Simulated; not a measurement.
# GaN: element substitutions

Consider GaN in the wurtzite structure (space group P6_3mc, No. 186; a = 3.218 Å, c = 5.243 Å).

Each row replaces one element on all its sites; cell and atoms are relaxed.

Calculations: PBE/PAW, spin-orbit coupling left out.

```
variant    band gap  volume per atom
-------  ----------  ---------------
base        1.71 eV         11.76 Å³
Ga → Al  (withheld)       (withheld)
Ga → B      5.23 eV          5.97 Å³
N → B          zero         14.14 Å³
```

Task: Some entries are withheld; estimate them.

Result: 
- Ga → Al, band gap: 4.03 eV
- Ga → Al, volume per atom: 10.65 Å³

Whether these cells are dynamically stable was not tested. As relaxed here, GaB is a hypothetical phase, not in the database extracts checked. All final runs are without spin polarisation. GaB (to P6_3/mmc) changed shape or symmetry markedly on relaxing and may have left the parent's structure type.
